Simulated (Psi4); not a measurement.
Psi4 1.11, B3LYP/def2-svp, scf_type pk: CO[C@@H]([SiH3])/C=C/[SiH3], 19 atoms. The geometry is a generated start, not checked to be a minimum at this level.

- task: energy
- method: b3lyp
- basis: def2-svp
- memory: 7 GB
- e_convergence: 1e-08
- d_convergence: 1e-07
- guess: auto, which took SAD (default)
- diis_max_vecs: 10 (default)
- scf_initial_accelerator: adiis (default)
- dft_radial_points: 75 (default)
- dft_spherical_points: 302 (default)
- basis functions: 166
- grid points: 403079

```xyz
19

C     -1.4471     2.0969    -0.6991
O     -1.4575     0.7373    -1.1181
C     -1.0218    -0.1707    -0.0864
Si    -1.9197    -1.8735    -0.1235
C      0.4789    -0.3154    -0.2336
C      1.3661    -0.0299     0.7355
Si     3.1924    -0.1574     0.5998
H     -0.4410     2.4073    -0.4023
H     -2.1484     2.2467     0.1274
H     -1.7673     2.7165    -1.5411
H     -1.2737     0.2505     0.8959
H     -1.4550    -2.7201     1.0104
H     -3.3897    -1.6887     0.0265
H     -1.6448    -2.6002    -1.3944
H      0.8236    -0.6472    -1.2143
H      1.0317     0.3169     1.7072
H      3.5630    -1.0354    -0.5381
H      3.7719     1.1922     0.3918
H      3.7383    -0.7259     1.8565
```

The reference run uses exact four-centre integrals (scf_type = pk). Each setting ran once; only counts and results are compared.

Settings tried, all else as in the reference:
- scf_type = cd, cholesky_tolerance = 0.001
- scf_type = mem_df
- scf_type = cd, cholesky_tolerance = 0.0001 (default)
- scf_type = cd, cholesky_tolerance = 1e-06
- scf_type = dfdirj+link
- scf_type = dfdirj+snlink
- scf_type = cd, cholesky_tolerance = 1e-05
- scf_type = dfdirj+cosx, cosx_radial_points_final = 75, cosx_spherical_points_final = 302
- scf_type = dfdirj+cosx
- scf_type = dfdirj+cosx, cosx_radial_points_final = 25, cosx_spherical_points_final = 50
- scf_type = cd, cholesky_tolerance = 0.01
- scf_type = dfdirj+cosx, cosx_radial_points_final = 50, cosx_spherical_points_final = 194

Q: Which of these stay within 0.10 meV/atom in energy of the reference run?

A: Within it: scf_type = cd, cholesky_tolerance = 1e-06. At the edge (between 0.75 and 1.33 times the tolerance): scf_type = cd, cholesky_tolerance = 1e-05. Outside: scf_type = mem_df; scf_type = dfdirj+cosx, cosx_radial_points_final = 50, cosx_spherical_points_final = 194; scf_type = dfdirj+cosx, cosx_radial_points_final = 75, cosx_spherical_points_final = 302; scf_type = dfdirj+link; scf_type = dfdirj+snlink; scf_type = dfdirj+cosx; scf_type = cd, cholesky_tolerance = 0.01; scf_type = cd, cholesky_tolerance = 0.0001 (default); scf_type = dfdirj+cosx, cosx_radial_points_final = 25, cosx_spherical_points_final = 50; scf_type = cd, cholesky_tolerance = 0.001.

```
setting                                                                                   energy against the reference
----------------------------------------------------------------------------------------  ----------------------------
scf_type = cd, cholesky_tolerance = 1e-06                                                              −0.012 meV/atom
scf_type = cd, cholesky_tolerance = 1e-05                                                               −0.13 meV/atom
scf_type = mem_df                                                                                       −0.20 meV/atom
scf_type = dfdirj+cosx, cosx_radial_points_final = 50, cosx_spherical_points_final = 194                −0.28 meV/atom
scf_type = dfdirj+cosx, cosx_radial_points_final = 75, cosx_spherical_points_final = 302                −0.29 meV/atom
scf_type = dfdirj+link                                                                                  −0.30 meV/atom
scf_type = dfdirj+snlink                                                                                −0.30 meV/atom
scf_type = dfdirj+cosx                                                                                  −0.31 meV/atom
scf_type = cd, cholesky_tolerance = 0.01                                                                 −1.7 meV/atom
scf_type = cd, cholesky_tolerance = 0.0001 (default)                                                     −1.7 meV/atom
scf_type = dfdirj+cosx, cosx_radial_points_final = 25, cosx_spherical_points_final = 50                  +4.5 meV/atom
scf_type = cd, cholesky_tolerance = 0.001                                                                −4.7 meV/atom
```

Total energies are compared; such shifts often cancel in part in energy differences. The DFDIRJ builders fit J, which adds its shift to that of exchange. Psi4 runs the final COSX grid once, on the density of the start grid. Also tried and not ranked: scf_type = direct (same energy as a listed run). The tolerance is a choice made for this comparison.
